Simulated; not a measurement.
Y on the Hf site + Y on the Hf site + O vacancy in monoclinic HfO2. All values below come from PBE, PAW (plane waves to 420 eV).

Input:

Input:
```yaml
crystal:
  lattice:
    - [10.32304856, 0.0, 0.003432]
    - [0.0, 10.42401756, 0.0]
    - [-1.80010936, 0.0, 10.55247386]
  atoms:
    - { symbol: Y, position: [0.1401225272, 0.0236003098, 0.0998244471] }
    - { symbol: Y, position: [0.1346519054, 0.2237679777, 0.3531494618] }
    - { symbol: Hf, position: [0.3603976872, 0.2671970727, 0.1421155904] }
    - { symbol: Hf, position: [0.3623368207, 0.4793497182, 0.3955580312] }
    - { symbol: O, position: [0.0384578255, 0.085824574, 0.4219407184] }
    - { symbol: O, position: [0.2243381437, 0.3693092245, 0.4935033432] }
    - { symbol: O, position: [0.2232711176, 0.3753969056, 0.233632418] }
    - { symbol: O, position: [0.2796973407, 0.1218792865, 0.266174934] }
    - { symbol: O, position: [0.2740641556, 0.1335000308, 0.0088010824] }
    - { symbol: O, position: [0.4662326745, 0.335775968, 0.3248987526] }
    - { symbol: O, position: [0.4663659036, 0.4135667512, 0.0752713222] }
    - { symbol: Hf, position: [0.1376445463, 0.0209223257, 0.6035151991] }
    - { symbol: Hf, position: [0.1384844523, 0.2280647824, 0.8539314226] }
    - { symbol: Hf, position: [0.362605877, 0.2707784213, 0.6455834754] }
    - { symbol: Hf, position: [0.3626429343, 0.478720212, 0.895222946] }
    - { symbol: O, position: [0.0297819769, 0.0817175246, 0.9254892694] }
    - { symbol: O, position: [0.0339291481, 0.1642939285, 0.6735539798] }
    - { symbol: O, position: [0.220483301, 0.3740982475, 0.9906951563] }
    - { symbol: O, position: [0.2241062629, 0.3787587798, 0.7389297657] }
    - { symbol: O, position: [0.2750521121, 0.1217398058, 0.7623126167] }
    - { symbol: O, position: [0.275266034, 0.1236175044, 0.5144515007] }
    - { symbol: O, position: [0.4666548172, 0.3355458053, 0.8265807794] }
    - { symbol: O, position: [0.4657711667, 0.4146574725, 0.5760368338] }
    - { symbol: Hf, position: [0.1385469486, 0.5216349312, 0.1037972634] }
    - { symbol: Hf, position: [0.1374959482, 0.7282244451, 0.353443057] }
    - { symbol: Hf, position: [0.3620191838, 0.7715603015, 0.1466158104] }
    - { symbol: Hf, position: [0.3620861394, 0.9787581799, 0.3901998077] }
    - { symbol: O, position: [0.0338262648, 0.5856502557, 0.4250940403] }
    - { symbol: O, position: [0.0334672621, 0.6637629398, 0.1749054162] }
    - { symbol: O, position: [0.2241058168, 0.8712496156, 0.4889312021] }
    - { symbol: O, position: [0.2291709128, 0.875111746, 0.2380732098] }
    - { symbol: O, position: [0.2754021461, 0.6205855682, 0.2613904872] }
    - { symbol: O, position: [0.2746268899, 0.6287566564, 0.0111665948] }
    - { symbol: O, position: [0.4666477773, 0.8351059738, 0.325215848] }
    - { symbol: O, position: [0.4660818747, 0.9148756075, 0.0751847819] }
    - { symbol: Hf, position: [0.1384407918, 0.5211691607, 0.6036989552] }
    - { symbol: Hf, position: [0.1378807046, 0.7288158652, 0.8549968575] }
    - { symbol: Hf, position: [0.3613684108, 0.7718226802, 0.6454849822] }
    - { symbol: Hf, position: [0.3613606667, 0.9788791251, 0.8954110945] }
    - { symbol: O, position: [0.0334916739, 0.5863143993, 0.9236394219] }
    - { symbol: O, position: [0.0339483863, 0.6650541252, 0.6742817201] }
    - { symbol: O, position: [0.2196591731, 0.8707417024, 0.9845392996] }
    - { symbol: O, position: [0.2252899422, 0.8787534059, 0.7379366116] }
    - { symbol: O, position: [0.2745598532, 0.6211875366, 0.7616969113] }
    - { symbol: O, position: [0.2761553778, 0.6284950589, 0.5113678506] }
    - { symbol: O, position: [0.4657223584, 0.8361648004, 0.8254296901] }
    - { symbol: O, position: [0.4668645125, 0.9147419939, 0.5752218543] }
    - { symbol: Hf, position: [0.6379015379, 0.0205886169, 0.1040486662] }
    - { symbol: Hf, position: [0.6386804741, 0.2282443422, 0.3544457174] }
    - { symbol: Hf, position: [0.8588746022, 0.2666401183, 0.1452423392] }
    - { symbol: Hf, position: [0.8623071322, 0.479407816, 0.3958653061] }
    - { symbol: O, position: [0.5327748758, 0.0855360685, 0.4237657176] }
    - { symbol: O, position: [0.5340325904, 0.1640897282, 0.1750107161] }
    - { symbol: O, position: [0.7244233392, 0.3709485085, 0.4889977824] }
    - { symbol: O, position: [0.7250111775, 0.3793481518, 0.2385509028] }
    - { symbol: O, position: [0.7731217993, 0.1184543874, 0.2570007369] }
    - { symbol: O, position: [0.7802275181, 0.1293104154, 0.0155944411] }
    - { symbol: O, position: [0.9628119577, 0.3378753276, 0.3212796051] }
    - { symbol: O, position: [0.9606572638, 0.4147063128, 0.0738422138] }
    - { symbol: Hf, position: [0.6373246201, 0.0216110174, 0.6034621042] }
    - { symbol: Hf, position: [0.6370372006, 0.2283966601, 0.8542945218] }
    - { symbol: Hf, position: [0.8615224935, 0.2711672508, 0.6462596916] }
    - { symbol: Hf, position: [0.8629254489, 0.4787923206, 0.8956420881] }
    - { symbol: O, position: [0.5337016892, 0.0861442588, 0.9235610776] }
    - { symbol: O, position: [0.5328814335, 0.1642583603, 0.6735964963] }
    - { symbol: O, position: [0.7252011812, 0.3713115433, 0.9878160632] }
    - { symbol: O, position: [0.7242001169, 0.3778319503, 0.7382172929] }
    - { symbol: O, position: [0.775885185, 0.1220117379, 0.7621215088] }
    - { symbol: O, position: [0.7761992477, 0.1289131283, 0.511991937] }
    - { symbol: O, position: [0.9673002595, 0.3357323083, 0.8256592652] }
    - { symbol: O, position: [0.9665877532, 0.4140342907, 0.5749754816] }
    - { symbol: Hf, position: [0.6383365852, 0.5207365906, 0.1044729803] }
    - { symbol: Hf, position: [0.6379946811, 0.7286641135, 0.3550379577] }
    - { symbol: Hf, position: [0.8627857916, 0.7709889759, 0.1455553992] }
    - { symbol: Hf, position: [0.8629434353, 0.980041242, 0.4013014551] }
    - { symbol: O, position: [0.5334712356, 0.5849379018, 0.4238850299] }
    - { symbol: O, position: [0.5336680827, 0.6649465097, 0.173745011] }
    - { symbol: O, position: [0.7242804863, 0.872202863, 0.4883287591] }
    - { symbol: O, position: [0.7250678157, 0.8780783064, 0.2389056013] }
    - { symbol: O, position: [0.7755253078, 0.6210278267, 0.2624403196] }
    - { symbol: O, position: [0.7762767212, 0.6284889994, 0.0117924864] }
    - { symbol: O, position: [0.9721880945, 0.8346950941, 0.3274841236] }
    - { symbol: O, position: [0.9699174181, 0.9099004782, 0.0747837385] }
    - { symbol: Hf, position: [0.6370948574, 0.5210196912, 0.6040812895] }
    - { symbol: Hf, position: [0.6371435537, 0.7286294636, 0.8535968504] }
    - { symbol: Hf, position: [0.8624368875, 0.7710956921, 0.6451428197] }
    - { symbol: Hf, position: [0.8620024249, 0.9784264427, 0.8949665821] }
    - { symbol: O, position: [0.5329661434, 0.5862041733, 0.9245726848] }
    - { symbol: O, position: [0.5333807908, 0.6650128895, 0.6746448069] }
    - { symbol: O, position: [0.7250037792, 0.8719260895, 0.9878501771] }
    - { symbol: O, position: [0.7243639812, 0.8778531947, 0.7386475053] }
    - { symbol: O, position: [0.7752120327, 0.6217179161, 0.7608794107] }
    - { symbol: O, position: [0.7755489558, 0.6293876046, 0.5113795297] }
    - { symbol: O, position: [0.9662046223, 0.8350336463, 0.8261666596] }
    - { symbol: O, position: [0.9656410346, 0.9143876671, 0.5752886103] }
  host:
    repeats: [2, 2, 2]
    atoms:
      - { symbol: Hf, position: [0.2757368, 0.0428758, 0.2083827] }
      - { symbol: Hf, position: [0.2757368, 0.4571242, 0.7083827] }
      - { symbol: Hf, position: [0.7242632, 0.5428758, 0.2916173] }
      - { symbol: Hf, position: [0.7242632, 0.9571242, 0.7916173] }
      - { symbol: O, position: [0.0671031, 0.1714332, 0.8485061] }
      - { symbol: O, position: [0.0671031, 0.3285668, 0.3485061] }
      - { symbol: O, position: [0.4492, 0.742799, 0.9766588] }
      - { symbol: O, position: [0.4492, 0.757201, 0.4766588] }
      - { symbol: O, position: [0.5508, 0.242799, 0.5233412] }
      - { symbol: O, position: [0.5508, 0.257201, 0.0233412] }
      - { symbol: O, position: [0.9328969, 0.6714332, 0.6514939] }
      - { symbol: O, position: [0.9328969, 0.8285668, 0.1514939] }
basis:
  ecutwfc: 420
  ecutrho_ratio: 4
  xc_grid: 2
kpoints:
  mp_grid: { grid: [2, 2, 2], shift: [0.5, 0.5, 0.5] }
hamiltonian:
  xc: pbe
  dispersion: none
  pseudopotentials: { kind: paw }
scf:
  n_extra_bands: 47
  occupations: { method: fermi_dirac, width: 0.01 }
relax:
  f_tol: 0.02
  max_steps: 90
checkpoint:
  write: qp0m0.run
  write_every: 1000
output:
  forces: true
```

Output (later SCF tables left out, long numbers rounded):

```
Relaxation: its limit of steps is 90 (relax.max_steps)
WARN dft: RAYON_NUM_THREADS=12 ignored (pool sized by the plan → 12); use --threads N
Pseudopotentials: kind: paw
Pseudopotential: Y, paw, valence charge 11
Pseudopotential: Hf, paw, valence charge 26
Pseudopotential: O, paw, valence charge 6
Functional definition: PBE
Crystal: 95 atoms, lattice volume = 1135.591 Å³
Basis set: ecut = 420 eV, 22165 PW (Γ), exchange–correlation on 144×144×144 points (8 copies of the dense FFT grid, shifted against one another)
Bands: 637, of which v1, the nominal top of the filled ones, is band 590 counted from 1 (589 counted from 0)
Symmetry: 1 space group operations
Space group: P1 (ITA 1), of the structure as read, at distance tolerance 1.0e-4 Å
k-points: 4 of 8 (time reversal used)
Initial density: superposition of atomic densities (neutral atoms: chi_scale 0, normalization atom), corrected by the library's trained network
Initial wavefunctions: pseudopotential atomic-orbital guess
Eigensolver: davidson
Functional: x = pbe(κ = 0.804, μ = 0.219515), c = pbe(β = 0.066725)
SCF iter   1: F=—  HF=-515256.239249 eV  |F-HF|=—  |Δ(HF+E_count)|=         —  Δρ=5.36e-3  dr2=1.29e0  ethr=1.77e-3  ⟨swp⟩=5.2  Hψ=8123  notcnv=0  defer=101
all-band conjugate gradients solve this SCF's bands
preconditioner: auto → Resta (q_TF=auto, 2.746 Å⁻¹)
SCF iter   2: F=—  HF=-515256.047666 eV  |F-HF|=—  |Δ(HF+E_count)|=   1.92e-1  Δρ=3.45e-3  dr2=4.98e-1  ethr=1.09e-4  ⟨swp⟩=3.0  Hψ=3175  notcnv=0  defer=169
SCF iter   3: F=—  HF=-515255.954713 eV  |F-HF|=—  |Δ(HF+E_count)|=   9.30e-2  Δρ=2.39e-3  dr2=7.23e-2  ethr=4.22e-5  ⟨swp⟩=4.0  Hψ=4782  notcnv=0  defer=169
SCF iter   4: F=—  HF=-515255.940192 eV  |F-HF|=—  |Δ(HF+E_count)|=   1.45e-2  Δρ=7.29e-4  dr2=9.93e-3  ethr=6.13e-6  ⟨swp⟩=3.5  Hψ=4977  notcnv=0  defer=167
SCF iter   5: F=—  HF=-515255.944408 eV  |F-HF|=—  |Δ(HF+E_count)|=   4.22e-3  Δρ=3.67e-4  dr2=1.84e-3  ethr=8.42e-7  ⟨swp⟩=3.0  Hψ=5041  notcnv=0  defer=169
SCF iter   6: F=—  HF=-515255.944316 eV  |F-HF|=—  |Δ(HF+E_count)|=   9.25e-5  Δρ=1.37e-4  dr2=2.27e-4  ethr=1.56e-7  ⟨swp⟩=3.0  Hψ=4820  notcnv=0  defer=169
SCF iter   7: F=—  HF=-515255.944489 eV  |F-HF|=—  |Δ(HF+E_count)|=   1.73e-4  Δρ=6.26e-5  dr2=5.02e-5  ethr=1.93e-8  ⟨swp⟩=2.0  Hψ=4747  notcnv=0  defer=169
SCF iter   8: F=—  HF=-515255.944533 eV  |F-HF|=—  |Δ(HF+E_count)|=   4.46e-5  Δρ=3.71e-5  dr2=1.40e-5  ethr=4.25e-9  ⟨swp⟩=2.0  Hψ=4936  notcnv=0  defer=169
[...]
  atom  22  O     -0.00209243     0.00045512    -0.00137347
  atom  23  O     -0.00207669    -0.00143400    -0.00119031
  atom  24  Hf     0.00101651     0.00198651    -0.00015531
  atom  25  Hf    -0.00073782     0.00356936     0.00107291
  atom  26  Hf     0.00258068     0.00092328     0.00025024
  atom  27  Hf     0.00254004    -0.00116647     0.00365498
  atom  28  O     -0.00023862    -0.00086155     0.00114151
  atom  29  O      0.00115381    -0.00120638    -0.00162277
  atom  30  O     -0.00003594     0.00016821    -0.00149413
  atom  31  O     -0.00228256    -0.00050158     0.00191480
  atom  32  O     -0.00002945    -0.00107018    -0.00001408
  atom  33  O     -0.00084049    -0.00070336     0.00030608
  atom  34  O      0.00141124    -0.00196845     0.00113356
  atom  35  O      0.00101041    -0.00153090     0.00043388
  atom  36  Hf    -0.00151762     0.00293649     0.00252976
  atom  37  Hf     0.00033882     0.00302589    -0.00055022
  atom  38  Hf     0.00275289     0.00180427     0.00099074
  atom  39  Hf     0.00250750    -0.00262904    -0.00312407
  atom  40  O     -0.00055396    -0.00053556     0.00189870
  atom  41  O      0.00111751    -0.00121943    -0.00147367
  atom  42  O     -0.00052685     0.00041723    -0.00000625
  atom  43  O     -0.00134485     0.00024746    -0.00005259
  atom  44  O      0.00031886    -0.00234430     0.00034247
  atom  45  O     -0.00039518    -0.00089328    -0.00009739
  atom  46  O     -0.00027532     0.00025697     0.00131447
  atom  47  O     -0.00137913     0.00152887    -0.00255456
  atom  48  Hf     0.00290423    -0.00329110    -0.00139652
  atom  49  Hf     0.00323606    -0.00322604     0.00255668
  atom  50  Hf    -0.00410444    -0.00212278    -0.00120163
  atom  51  Hf    -0.00039462     0.00646020     0.00536376
  atom  52  O      0.00119502     0.00110986    -0.00263301
  atom  53  O     -0.00269048     0.00264040     0.00091532
  atom  54  O      0.00010578    -0.00090046    -0.00134826
  atom  55  O      0.00061626    -0.00111265    -0.00056607
  atom  56  O      0.00099161     0.00136827    -0.00121241
  atom  57  O      0.00163463     0.00082651     0.00069176
  atom  58  O      0.00113223    -0.00304649    -0.00099088
  atom  59  O      0.00118142    -0.00060724    -0.00085346
  atom  60  Hf     0.00007933    -0.00325532     0.00296994
  atom  61  Hf     0.00108599    -0.00379890    -0.00110377
  atom  62  Hf    -0.00060746    -0.00206388    -0.00016357
  atom  63  Hf    -0.00325903     0.00161442    -0.00552883
  atom  64  O      0.00129119     0.00113400     0.00051444
  atom  65  O     -0.00026849     0.00087555     0.00125719
  atom  66  O      0.00117643     0.00137435     0.00181120
  atom  67  O      0.00057663     0.00078059    -0.00021942
  atom  68  O      0.00066744     0.00129564     0.00009741
  atom  69  O      0.00148517     0.00248496    -0.00001909
  atom  70  O     -0.00104714     0.00096721     0.00136965
  atom  71  O     -0.00030382    -0.00124830    -0.00427655
  atom  72  Hf    -0.00021247     0.00156573    -0.00231974
  atom  73  Hf    -0.00090341     0.00077554     0.00200500
  atom  74  Hf    -0.00035239     0.00259456    -0.00036422
  atom  75  Hf    -0.00083697    -0.00184239     0.00146208
  atom  76  O     -0.00134516    -0.00167924     0.00029865
  atom  77  O      0.00029063    -0.00050481    -0.00115613
  atom  78  O     -0.00020455    -0.00028760    -0.00006399
  atom  79  O      0.00014493    -0.00023060    -0.00158335
  atom  80  O      0.00096013    -0.00187589     0.00082810
  atom  81  O      0.00058930    -0.00152748     0.00043534
  atom  82  O      0.00164451    -0.00174731    -0.00011945
  atom  83  O      0.00091913     0.00229166     0.00171753
  atom  84  Hf     0.00120313     0.00214408     0.00226548
  atom  85  Hf     0.00009135     0.00273283    -0.00250844
  atom  86  Hf     0.00075472     0.00365555     0.00015313
  atom  87  Hf     0.00085556    -0.00065190    -0.00024383
  atom  88  O     -0.00121681    -0.00180544     0.00151551
  atom  89  O     -0.00022041     0.00016842    -0.00075787
  atom  90  O     -0.00016889    -0.00019246     0.00055861
  atom  91  O      0.00001198     0.00026944    -0.00152331
  atom  92  O      0.00137480    -0.00120540     0.00109433
  atom  93  O     -0.00005562    -0.00129505    -0.00178872
  atom  94  O      0.00000629    -0.00168922     0.00069700
  atom  95  O      0.00009308     0.00060549    -0.00031774
  max |Σ_I F_I| component: 7.15e-5 eV/Å
--- Band table ---
  band table: none
--- Relaxed structure (6 steps of the walk, 6 accepted, 0 SCFs on fresh bases) ---
  F+E_penalty+E_count = -515258.70886235 eV   max|allowed force component| = 7.814e-3 eV/Å
  atoms:
    - { symbol: Y, position: [0.146345, 0.008554, 0.099423] }
    - { symbol: Y, position: [0.143205, 0.239863, 0.366766] }
    - { symbol: Hf, position: [0.360424, 0.269490, 0.144617] }
    - { symbol: Hf, position: [0.367078, 0.480155, 0.396852] }
    - { symbol: O, position: [0.033750, 0.075393, 0.418584] }
    - { symbol: O, position: [0.236272, 0.380365, 0.499365] }
    - { symbol: O, position: [0.227255, 0.381762, 0.236147] }
    - { symbol: O, position: [0.268547, 0.122429, 0.256790] }
    - { symbol: O, position: [0.282696, 0.132616, 0.002930] }
    - { symbol: O, position: [0.465157, 0.333045, 0.327264] }
    - { symbol: O, position: [0.463656, 0.415470, 0.075437] }
    - { symbol: Hf, position: [0.138725, 0.018969, 0.602667] }
    - { symbol: Hf, position: [0.138481, 0.228046, 0.853155] }
    - { symbol: Hf, position: [0.364637, 0.271629, 0.647729] }
    - { symbol: Hf, position: [0.360001, 0.477356, 0.896323] }
    - { symbol: O, position: [0.024327, 0.100274, 0.929801] }
    - { symbol: O, position: [0.033532, 0.162050, 0.672475] }
    - { symbol: O, position: [0.221672, 0.371134, 0.988158] }
    - { symbol: O, position: [0.225165, 0.378421, 0.740481] }
    - { symbol: O, position: [0.274817, 0.120435, 0.760006] }
    - { symbol: O, position: [0.281735, 0.125515, 0.518173] }
    - { symbol: O, position: [0.467166, 0.335484, 0.826583] }
    - { symbol: O, position: [0.474002, 0.412334, 0.576551] }
    - { symbol: Hf, position: [0.137646, 0.519233, 0.104436] }
    - { symbol: Hf, position: [0.139346, 0.727208, 0.355103] }
    - { symbol: Hf, position: [0.363488, 0.769014, 0.148259] }
    - { symbol: Hf, position: [0.359651, 0.978824, 0.395447] }
    - { symbol: O, position: [0.036380, 0.579944, 0.422858] }
    - { symbol: O, position: [0.033150, 0.662910, 0.172948] }
    - { symbol: O, position: [0.224511, 0.870810, 0.489750] }
    - { symbol: O, position: [0.230785, 0.868238, 0.246321] }
    - { symbol: O, position: [0.276885, 0.619413, 0.262193] }
    - { symbol: O, position: [0.273957, 0.625250, 0.012918] }
    - { symbol: O, position: [0.470411, 0.837355, 0.327148] }
    - { symbol: O, position: [0.464726, 0.916345, 0.077459] }
    - { symbol: Hf, position: [0.139819, 0.521175, 0.605069] }
    - { symbol: Hf, position: [0.138091, 0.726110, 0.853793] }
    - { symbol: Hf, position: [0.363278, 0.771774, 0.645832] }
    - { symbol: Hf, position: [0.363860, 0.979552, 0.893647] }
    - { symbol: O, position: [0.031663, 0.585486, 0.925474] }
    - { symbol: O, position: [0.032455, 0.662574, 0.675276] }
    - { symbol: O, position: [0.230812, 0.864676, 0.985640] }
    - { symbol: O, position: [0.224683, 0.877666, 0.738001] }
    - { symbol: O, position: [0.275443, 0.620914, 0.761948] }
    - { symbol: O, position: [0.276427, 0.630439, 0.512233] }
    - { symbol: O, position: [0.467600, 0.835832, 0.824458] }
    - { symbol: O, position: [0.467089, 0.913317, 0.574829] }
    - { symbol: Hf, position: [0.636817, 0.019087, 0.103762] }
    - { symbol: Hf, position: [0.635316, 0.226427, 0.355459] }
    - { symbol: Hf, position: [0.834830, 0.282907, 0.141107] }
    - { symbol: Hf, position: [0.862934, 0.478144, 0.394236] }
    - { symbol: O, position: [0.532410, 0.084829, 0.423835] }
    - { symbol: O, position: [0.534722, 0.164851, 0.173565] }
    - { symbol: O, position: [0.727113, 0.370441, 0.486842] }
    - { symbol: O, position: [0.710718, 0.382366, 0.234587] }
    - { symbol: O, position: [0.777088, 0.123502, 0.258779] }
    - { symbol: O, position: [0.773943, 0.133517, 0.011617] }
    - { symbol: O, position: [0.952526, 0.333154, 0.308991] }
    - { symbol: O, position: [0.967004, 0.399376, 0.071320] }
    - { symbol: Hf, position: [0.638471, 0.019542, 0.603885] }
    - { symbol: Hf, position: [0.637133, 0.227773, 0.851295] }
    - { symbol: Hf, position: [0.863445, 0.270263, 0.644040] }
    - { symbol: Hf, position: [0.863292, 0.477009, 0.894000] }
    - { symbol: O, position: [0.536506, 0.083211, 0.922066] }
    - { symbol: O, position: [0.535158, 0.163581, 0.674186] }
    - { symbol: O, position: [0.717799, 0.376629, 0.985965] }
    - { symbol: O, position: [0.726234, 0.377803, 0.738052] }
    - { symbol: O, position: [0.775721, 0.121051, 0.760623] }
    - { symbol: O, position: [0.774721, 0.126730, 0.510210] }
    - { symbol: O, position: [0.968597, 0.341081, 0.818443] }
    - { symbol: O, position: [0.971393, 0.407545, 0.568574] }
    - { symbol: Hf, position: [0.631497, 0.527251, 0.101370] }
    - { symbol: Hf, position: [0.640362, 0.730449, 0.356195] }
    - { symbol: Hf, position: [0.861263, 0.770453, 0.146722] }
    - { symbol: Hf, position: [0.864013, 0.977409, 0.396172] }
    - { symbol: O, position: [0.536755, 0.586016, 0.424417] }
    - { symbol: O, position: [0.533733, 0.666640, 0.175820] }
    - { symbol: O, position: [0.724805, 0.870193, 0.490675] }
    - { symbol: O, position: [0.724367, 0.878830, 0.239267] }
    - { symbol: O, position: [0.774646, 0.620579, 0.261244] }
    - { symbol: O, position: [0.774402, 0.628950, 0.011187] }
    - { symbol: O, position: [0.964506, 0.828680, 0.328605] }
    - { symbol: O, position: [0.952794, 0.922949, 0.082213] }
    - { symbol: Hf, position: [0.640446, 0.521438, 0.604669] }
    - { symbol: Hf, position: [0.638319, 0.729076, 0.853461] }
    - { symbol: Hf, position: [0.862542, 0.771501, 0.647332] }
    - { symbol: Hf, position: [0.861608, 0.980704, 0.897957] }
    - { symbol: O, position: [0.529761, 0.588684, 0.923684] }
    - { symbol: O, position: [0.534974, 0.663893, 0.673621] }
    - { symbol: O, position: [0.719853, 0.872068, 0.987203] }
    - { symbol: O, position: [0.725474, 0.878151, 0.739355] }
    - { symbol: O, position: [0.776717, 0.620919, 0.762140] }
    - { symbol: O, position: [0.779058, 0.628026, 0.512095] }
    - { symbol: O, position: [0.969117, 0.838847, 0.829715] }
    - { symbol: O, position: [0.965925, 0.912883, 0.577211] }
```
